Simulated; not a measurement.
**HfN: response to strain**

Take HfN in the rock salt structure (space group Fm-3m, No. 225; a = 4.526 Å; relaxed with 0.1 eV smearing) as the base. Axes: x, y, z lie along the cube axes.

Strains are applied to the cell with the other cell strains held at zero, and any free atomic positions relax.

Method: r2SCAN, PAW, cutoff 500 eV, spin-orbit coupling left out.

Candidates:
(a) uniaxial strain ε_zz = +2.00 %
(b) uniaxial strain ε_zz = +1.50 %
(c) uniaxial strain ε_zz = +2.50 %

Notes on the quantities. energy relative to the base: free energy F.

Question: Order them by energy relative to the base, highest first, and estimate each energy in meV/atom.

Answer: (c) uniaxial strain ε_zz = +2.50 % (+12 meV/atom), (a) uniaxial strain ε_zz = +2.00 % (+8.1 meV/atom), (b) uniaxial strain ε_zz = +1.50 % (+4.7 meV/atom)

Whether these cells are dynamically stable was not tested. All final runs are without spin polarisation. An odd electron count without spin: HfN.
